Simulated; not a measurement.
A computed series for Yb: magnetic orders

The parent structure is Yb in the fcc (Cu type) structure (space group Fm-3m, No. 225).

```xyz
1
Lattice="0.0000 2.6113 2.6113 2.6113 0.0000 2.6113 2.6113 2.6113 0.0000" Properties=species:S:1:pos:R:3 pbc="T T T"
Yb     0.0000     0.0000     0.0000
```

Each order is relaxed in cell and atoms; arrows give the starting signs on the magnetic atoms.

Method: PBE, scalar-relativistic without spin-orbit coupling, earlier PAW set.

Notes on the quantities. space group: of the atoms, moments ignored.

| change | shortest interatomic distance | space group |
|---|---|---|
| base | 3.693 Å | Fm-3m (No. 225) |
| non-magnetic | 3.692 Å | Fm-3m (No. 225) |
| ↑↓ start, q = (0, 1/2, 1/2), 2 atoms | 3.692 Å | Fm-3m (No. 225) |
| ↑↓ start, q = (0, 0, 1/2), 2 atoms | 3.693 Å | Fm-3m (No. 225) |

The state of the 4f shell was not checked for lower solutions. Whether these cells are dynamically stable was not tested. Starting moments died away for the base, ↑↓ start, q = (0, 1/2, 1/2), 2 atoms and ↑↓ start, q = (0, 0, 1/2), 2 atoms; another magnetic solution may exist. The final runs are not spin-polarised, so all four rows are the same non-magnetic fcc state, and the differences of 0.001 Å between them are numerical noise, not an effect of magnetic order.
